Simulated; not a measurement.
# Ga(P,As,Sb) alloys, zinc blende start, 32-atom cells

Cells and atoms relaxed. Order is of the mixed sites (0 random, negative unlike neighbours favoured); cells of high symmetry are ordered arrangements. Sheared cells and those that changed their type are left out. Enthalpies are against end members in the zinc blende type.

Calculation: PBE (plane waves to 420 eV, PAW). Scalar-relativistic, without spin–orbit coupling; with elements this heavy it can move edges by tenths of an eV. PBE gives gaps that are too small: in GaSb it puts the s-like conduction state below the valence top and leaves no gap. Gaps of a few hundredths of an eV in the alloys may thus be only the valence top split by disorder, not a true gap between valence and conduction bands.

```tsv
site fractions	space group	order in the first shell	volume (Å³/atom)	mixing enthalpy (meV a site of the first mixed sublattice)	PBE gap (eV)
(1) P 0.062, As 0.438, Sb 0.500	Cm	-0.07	26.53	47	0.04
(2) P 0.188, As 0.438, Sb 0.375	P1	-0.09	25.37	69	0.04
(3) P 0.188, As 0.438, Sb 0.375	P1	-0.02	25.33	59	0.02
(4) P 0.188, As 0.438, Sb 0.375	P1	-0.23	25.36	75	0.01
(5) P 0.188, As 0.438, Sb 0.375	P1	-0.02	25.35	59	0.06
(6) P 0.312, As 0.312, Sb 0.375	P1	-0.08	24.95	83	0.03
(7) P 0.375, As 0.250, Sb 0.375	P1	-0.08	24.71	77	[?]
```

**Question.** Some entries are withheld; supply them.

**Answer.** 
- (7) P 0.375, As 0.250, Sb 0.375, PBE gap (eV): 0.19
